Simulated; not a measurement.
Chalcopyrite LiInTe2, treated with PBE-D4 (PAW).

Run with plane-wave cutoff 520 eV, 8×8×8 k mesh, Fermi–Dirac smearing 0.01 eV, scalar-relativistic PAW data made under PBE.

The volume scan:

| V (Å³/atom) | E − E_lowest (meV/atom) | P (GPa) |
|---|---|---|
| 30.843 | 4.79 | 1.243 |
| 31.485 | 1.16 | 0.587 |
| 32.128 | 0.00 | 0.001 |
| 32.771 | 1.07 | -0.528 |
| 33.413 | 4.12 | -0.992 |

Problem. Estimate the bulk modulus from the pressures at 31.485 and 32.771 Å³/atom, and compare it with a fit to all energies.

Solution. B = −V dP/dV. Between V = 31.485 and 32.771 Å³/atom, dP/dV = (-0.528 − (0.587))/(32.771 − 31.485) = -0.867 GPa per Å³/atom; at the midpoint 32.128 Å³/atom this gives B ≈ 27.9 GPa. The third-order Birch–Murnaghan fit gives V0 = 32.128 Å³/atom, B0 = 27.7 GPa, B′ = 4.6, which lies within 1 % of that estimate.

Shape and atoms are relaxed at each volume.

Measured, for comparison: equilibrium volume per atom 31.88 Å³/atom (temperature not stated, no zero-point or thermal correction, from a published cell, temperature and pressure not stated; as tabulated in Ma and Brik (2014), arXiv:1410.7489). Computed less measured: equilibrium volume per atom +0.8 %.

Spin–orbit coupling is not included.

Static lattice: no zero-point or thermal effects.

The program is a first-principles code.
